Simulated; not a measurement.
For Li2O2 (P6₃/mmc, No. 194), PBE-D3(BJ) (PAW) gives:

lattice constant a: 3.107 Å
lattice parameter c: 7.535 Å
enthalpy of formation: -1.521 eV/atom

Q: What does r²SCAN+rVV10 (PAW) give for the same quantities?

A: 
- lattice constant a: 3.101 Å (drops by 0.2 %)
- lattice parameter c: 7.563 Å (increases by 0.4 %)
- formation enthalpy: -1.566 eV/atom (moves by -0.045 eV/atom)

Changes are worked out from the printed values.

Unless a cell is named, each level is at its own relaxed cell (PBE-D3(BJ) 7.87, r²SCAN+rVV10 7.87 Å³/atom).

Caveats: the relaxation could not lower the start's symmetry, so the cell can be a saddle point above a distorted one (PBE-D3(BJ), r²SCAN+rVV10). The program's density-functional and Hartree–Fock values are scalar-relativistic unless marked +SOC, with PAW data made under PBE.

The program is an electronic-structure code.
